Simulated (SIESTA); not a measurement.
Input and output of a self-consistent single point for PbO2 (P4_2/mnm, 6 atoms in the cell) (SIESTA).

Method of the run: LDA PW92, numerical atomic orbitals DZP, PseudoDojo LDA standard norm-conserving potentials (rewritten from UPF to PSML) run with SIESTA.

```
PbO2
1.0
    4.94851     0.00000     0.00000
    0.00000     4.94851     0.00000
    0.00000     0.00000     3.37730
Pb O
2 4
Cartesian
  0.00000   0.00000   0.00000
  2.47425   2.47425   1.68865
  1.52132   1.52132   0.00000
  3.42719   3.42719   0.00000
  0.95293   3.99557   1.68865
  3.99557   0.95293   1.68865
```

Reference input (self-consistent single point, DFT, GGA PBE, numerical atomic orbitals DZP, PseudoDojo PBE standard norm-conserving potentials (rewritten from UPF to PSML)): XC.functional = GGA; XC.authors = PBE; potentials = PseudoDojo PBE standard; PAO.BasisSize = DZP; PAO.EnergyShift = 0.01 Ry; MeshCutoff = 300 Ry; kgrid.MonkhorstPack = 6 6 9; OccupationFunction = MP; OccupationMPOrder = 0; ElectronicTemperature = 1160.45 K; MaxSCFIterations = 150; SCF.Mixer.Method = Broyden. This run's input differs from it in these lines:

```diff
@@ -1,2 +1,2 @@
-# files in the folder: Pb.psml O.psml (PseudoDojo PBE standard)
+# files in the folder: Pb.psml O.psml (PseudoDojo LDA standard)
 SystemName  PbO2
@@ -26,4 +26,4 @@
 
-XC.functional                GGA
-XC.authors                   PBE
+XC.functional                LDA
+XC.authors                   PW92
 PAO.BasisSize                DZP
```

Output, abridged:

```
        iscf     Eharris(eV)        E_KS(eV)     FreeEng(eV)     dDmax    Ef(eV) dHmax(eV)
   scf:    1    -5592.100606    -5607.623896    -5607.623899  1.462543 -7.495260  6.094687
   scf:    2    -5616.096095    -5612.824035    -5612.824935  0.200118 -6.741512  2.991224
   scf:    3    -5613.636746    -5613.356261    -5613.357036  0.105586 -6.434566  1.238420
   scf:    4    -5613.479039    -5613.427625    -5613.430319  0.058571 -6.477504  0.029475
   scf:    5    -5613.427963    -5613.427844    -5613.430675  0.001460 -6.462176  0.023245
   scf:    6    -5613.427954    -5613.427915    -5613.430843  0.001623 -6.454222  0.002791
   scf:    7    -5613.427902    -5613.427909    -5613.430847  0.000182 -6.453396  0.002089
   scf:    8    -5613.427895    -5613.427902    -5613.430849  0.000112 -6.452240  0.000778
   scf:    9    -5613.427899    -5613.427900    -5613.430849  0.000043 -6.452047  0.000309
SCF Convergence by DM+H criterion
max |DM_out - DM_in|         :     0.0000427987
max |H_out - H_in|      (eV) :     0.0003086143
SCF cycle converged after 9 iterations

Using DM_out to compute the final energy and forces

siesta: E_KS(eV) =            -5613.4279

siesta: E_KS - E_eggbox =     -5613.4279

siesta: Atomic forces (eV/Ang):
     1   -0.000000   -0.000000   -0.000000
     2    0.000000   -0.000000   -0.000000
     3    0.030498    0.030498    0.000000
     4   -0.030498   -0.030498    0.000000
     5   -0.030498    0.030498    0.000000
     6    0.030498   -0.030498    0.000000
   Tot   -0.000000   -0.000000    0.000000
   Max    0.030498
   Res    0.020332    sqrt( Sum f_i^2 / 3N )
   Max    0.030498    constrained

   [... lines left out ...]
siesta: FreeEng =     -5613.430849
   [... lines left out ...]
siesta:    -0.021410    0.000000    0.000000
siesta:     0.000000   -0.021410    0.000000
siesta:     0.000000   -0.000000   -0.038716

siesta: Cell volume =         82.702284 Ang**3

siesta: Pressure (static):
siesta:                Solid            Molecule  Units
siesta:           0.00029601          0.00029297  Ry/Bohr**3
siesta:           0.02717846          0.02689900  eV/Ang**3
siesta:          43.54470110         43.09694613  kBar
```

The run converged in 9 iterations. Against the reference run the pressure goes from 14.94 to 4.35 GPa and the forces on the oxygen atoms reverse direction, though their size stays nearly the same (0.045 and 0.043 eV/Å).

The starting cell comes from a database of computed structures (which also holds hypothetical and non-ambient phases and stackings), without a prior relaxation at this level. Its lattice was rescaled by a random factor within 2.5 % of one. Values carry the incompleteness of an atom-centred basis. With a pressure of about 4 GPa the cell is away from its equilibrium volume at this level. The run gives no clean gap (levels at the Fermi energy touch, overlap or are partly filled at this smearing), which alone does not show that the compound is a metal.
